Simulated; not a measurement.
Take CaSe in the rock salt structure (space group Fm-3m, No. 225; a = 5.958 Å) as the base. Axes: x, y, z lie along the cube axes.

The values are results of PBE, spin-orbit coupling left out, not measurements.

Strains are applied to the cell and any free atomic positions relax; under biaxial strain the out-of-plane vector relaxes too.

One change was made to it. Results:

The smallest direct gap falls by 0.04 eV, from 3.00 eV to 2.96 eV; the pressure (mean of the normal stresses, compression positive) goes from zero to -0.74 GPa.

What was done to the base?
A) biaxial strain +2.50 %, plane normal [111], relaxed out of plane
B) biaxial strain +0.83 %, plane normal [111], relaxed out of plane
C) biaxial strain +1.25 %, plane normal [111], relaxed out of plane
D) biaxial strain −0.42 %, plane normal [111], relaxed out of plane

C, biaxial strain +1.25 %, plane normal [111], relaxed out of plane. For comparison, the pressure in the other runs: biaxial strain −0.42 %, plane normal [111], relaxed out of plane gives 0.26 GPa; biaxial strain +0.83 %, plane normal [111], relaxed out of plane gives -0.50 GPa; biaxial strain +2.50 %, plane normal [111], relaxed out of plane gives -1.42 GPa.

No phonon test of stability was made.
